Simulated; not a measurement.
**ZnO: response to strain**

Start from ZnO in the wurtzite structure (space group P6_3mc, No. 186; a = 3.280 Å, c = 5.294 Å). Axes: x lies along a and z along c of the hexagonal cell.

Strains are applied to the cell and any free atomic positions relax; under biaxial strain the out-of-plane vector relaxes too; under stress the whole cell relaxes.

Computed with PBE, PAW, 420 eV (spin-orbit coupling left out), earlier PAW set.

Notes on the quantities. energy relative to the base: free energy F; pressure: mean of the normal stresses, compression positive.

| case | electron mass | energy relative to the base | shortest interatomic distance | pressure |
|---|---|---|---|---|
| base | 0.14 mₑ (at Γ) | 0 meV/atom | 1.999 Å | 0.01 GPa |
| biaxial strain +4.48 %, plane normal [001], relaxed out of plane | 0.14 mₑ out of plane, 0.13 mₑ in plane (at Γ) | – | 2.027 Å | -5.48 GPa |
| isotropic strain −2.94 % | 0.16 mₑ (at Γ) | +43 meV/atom | 1.940 Å | 14.11 GPa |
| uniaxial strain ε_zz = +1.05 % | 0.13 mₑ (at Γ) | +0.9 meV/atom | 2.005 Å | -1.32 GPa |
| uniaxial strain ε_zz = +1.38 % | 0.13 mₑ (at Γ) | (withheld) | (withheld) | (withheld) |
| uniaxial stress, 3 GPa tension along x | 0.14 mₑ along x, 0.13 mₑ along y, 0.14 mₑ along z (at Γ) | +3.0 meV/atom | 2.004 Å | – |

**Question.** Some entries are withheld; estimate them.

**Answer.** 
- uniaxial strain ε_zz = +1.38 %, energy relative to the base: +1.5 meV/atom
- uniaxial strain ε_zz = +1.38 %, shortest interatomic distance: 2.007 Å
- uniaxial strain ε_zz = +1.38 %, pressure: -1.72 GPa

The levels and masses belong to the bands next to the band gap. Effective masses come from finite differences of ±0.01 Å⁻¹. Stability under load was not tested beyond the relaxation.
